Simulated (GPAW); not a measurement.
GPAW is run on MoSeS (P3m1, 6 atoms in the cell: a bilayer of one MoS₂ and one MoSe₂ layer, with vacuum along c), and the run fails. The aim is a self-consistent single point with DFT PBEsol, plane waves, GPAW PAW datasets PBEsol (made by gpaw-setup).

Cell that was meant: a = 3.2498 Å, b = 3.2498 Å, c = 22.1820 Å, α = 90.00°, β = 90.00°, γ = 120.00°.

Part of the input:

```python

calc = GPAW(mode=PW(600),
            xc='PBEsol',
            setups={'S': 'pv'},
            kpts={'size': (8, 8, 1), 'gamma': True},
            occupations={'name': 'fixed-uniform'},
            nbands=-6,
```

The program printed (abridged):

```
Input parameters:
  convergence: {bands: -4}
  kpts: {gamma: True,
         size: (8, 8, 1)}
  maxiter: 150
  mode: {ecut: 600.0,
         name: pw}
  nbands: -6
  occupations: {name: fixed-uniform}
  setups: {S: pv}
  symmetry: {symmorphic: False,
             tolerance: 0.0005}
  xc: PBEsol

Traceback (most recent call last):
   [... frames left out ...]
FileNotFoundError: Could not find required PAW dataset file "S.pv.PBEsol".

You need to set the GPAW_SETUP_PATH environment variable to point to
the directories where PAW dataset and basis files are stored.  See
https://gpaw.readthedocs.io/install.html#install-paw-datasets
for details.
```

Problem. From the messages shown, name the fault and mend the input.

Solution. The fault is a potential or basis that cannot be found. The input names a file or set that is not where the program looks, or that does not exist under that name. To fix it, correct the name or place the file. The program stopped before any SCF iteration.

An input that runs soundly differs in these lines (not the only fix; some lines may just follow from the change or write a value another way):
```diff
-            setups={'S': 'pv'},
```

With that input, the run converged in 25 iterations: free energy E − TS (from the program's reference atoms) -45.5106 eV; top of the valence band (on the code's own zero) 2.02 eV; gap on the k-point mesh 0.99 eV; pressure -1.87 GPa (averaged over the cell with its vacuum, so not a bulk pressure); largest force (vector length) 0.174 eV/Å (DFT PBEsol, plane waves, GPAW PAW datasets PBEsol (made by gpaw-setup)).

On the sound input: the starting cell comes from a database of computed structures (which also holds hypothetical and non-ambient phases and stackings), without a prior relaxation at this level.
